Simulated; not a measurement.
Consider the formation energy of HfScTaN3 (P3m1) from the elements. Reaction: Sc (hcp) + Hf (hcp) + Ta (bcc) + 3/2 N2 (gas) → HfScTaN3 (P3m1). The sign is products less reactants. The value is per atom of the solid.

HfScTaN3 (P3m1), 6 atoms in the cell; this is a structure built by hand that this text hasn't matched to a measured one; metallic (partly filled levels) with PBE, k-point mesh 12×12×4 on the run's own vectors.
```
CELL_PARAMETERS angstrom
      3.17303     0.00000     0.00000
     -1.58651     2.74792     0.00000
      0.00000     0.00000     7.74816
ATOMIC_POSITIONS crystal
  Hf 0.00000 0.00000 0.99618
  Sc 0.33333 0.66667 0.33820
  Ta 0.66667 0.33333 0.66712
  N  0.66667 0.33333 0.16408
  N  0.00000 0.00000 0.50522
  N  0.33333 0.66667 0.82921
```

Sc (hcp, P6₃/mmc), 2 atoms in the cell, k-point mesh 24×24×12 on the run's own vectors. Conventional cell: a = b = 3.318 Å, c = 5.185 Å, α = β = 90.00°, γ = 120.00°.

Hf (hcp, P6₃/mmc), 2 atoms in the cell, k-point mesh 24×24×12 on the run's own vectors. Conventional cell: a = b = 3.2045 Å, c = 5.0723 Å, α = β = 90.00°, γ = 120.00°.

Ta (bcc, Im-3m), 1 atom in the cell, k-point mesh 26×26×26 on the run's own vectors. Conventional cell: a = 3.3204 Å, b = 3.3204 Å, c = 3.3204 Å, α = 90.00°, β = 90.00°, γ = 90.00°.

An isolated N2 molecule (singlet) in a box of 11 × 11 × 13 Å.

Computed with an electronic-structure code (plane waves, PAW), the program's default PAW set, cutoff 420 eV, 500 eV for r2SCAN. The structures are at rest with PBE; other levels are single points on them. Neutral cells; Fermi-Dirac smearing of at most 0.10 eV in the solids, energies taken to zero width. The lattices are those relaxed with PBE, so at other levels the solids can be strained, which adds to the spread. A dispersion term (D3(BJ), or D4 for r2SCAN) was computed beside these levels and is taken off wherever the name lacks it. Nuclei at rest; no vibrational terms. The structures are the rest points that the relaxations reached, not proven lowest. The runs are scalar-relativistic, without spin-orbit coupling.

Task: What value does PBE give?

Result: -1.55 eV/atom, for Sc (hcp) + Hf (hcp) + Ta (bcc) + 3/2 N2 (gas) → HfScTaN3 (P3m1).

Task: How does the value move with the functional?

Result: 
```tsv
Method	value (eV/atom)	less PBE
r2SCAN	-1.77	-0.22
```

The levels span 0.22 eV/atom, from r2SCAN (-1.77) to PBE (-1.55).

The program is a quantum-chemistry and plane-wave code.
